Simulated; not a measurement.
Al (fcc), Σ27 (115) [1-10] symmetric tilt. One Sc atom replaces one Al atom in a bicrystal of 44 atoms (one solute to 42 Å² of one boundary, a high coverage); atoms relaxed, cell held. Energies count from the site farthest from both boundaries, which lies only 4.1 Å away; negative means that the solute is drawn to the site. The cell is neutral. k-points: Γ-centred 2×11×2 mesh; occupations: Fermi-Dirac, 0.10 eV; spin polarisation not allowed. Spin-orbit coupling is left out.

Sites tried, by distance from the nearest boundary plane (Å): 0.14, 0.14, 1.22, 1.22.

Does Sc segregate by PBE, and with what energy at each site?

0.14 Å: 0.13 eV; 0.14 Å: 0.13 eV; 1.22 Å: -0.04 eV; 1.22 Å: -0.04 eV. No site tried binds it by more than 0.05 eV.
